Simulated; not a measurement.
Band offset of GaAs/AlAs (0001) on GaAs by the potential line-up, from a (0001) superlattice of 6 layers of GaAs and 6 of AlAs (both in the wurtzite type), in-plane lattice that of GaAs strained by -3 %; the cell holds Ga6As12Al6 (GaAs and AlAs held in this type, which need not be the stable form). Offsets are the edge of AlAs less that of GaAs.

Levels used, each named beside its values: PBE (plane waves to 420 eV, PAW); HSE06 (plane waves to 420 eV, PAW). Geometries and values that name no level are of the first. Spin–orbit coupling is left out; PBE gaps are too small against experiment. Its k-point mesh 9×9×1, Fermi–Dirac width 0.01 eV. HSE06 ran on meshes of its own (6×6×3); its edges and gaps are taken over the mesh and over extra points off it, mostly where PBE has its edges.

```json
[
 {"quantity (eV)": "valence edge over the bulk's mean potential (HSE06)", "GaAs": "1.764", "AlAs": "1.100"},
 {"quantity (eV)": "conduction edge over the same (HSE06)", "GaAs": "2.922", "AlAs": "3.240"}
]
```

In the superlattice the mean electrostatic potential energy in AlAs lies +0.169 eV against that in GaAs (PBE).

**Question.** Work out the offsets and the type of alignment.

**Answer.** Valence: 1.100 − (1.764) + (+0.169) = -0.50 eV. Conduction: 3.240 − (2.922) + (+0.169) = +0.49 eV. The junction is type I (straddling).
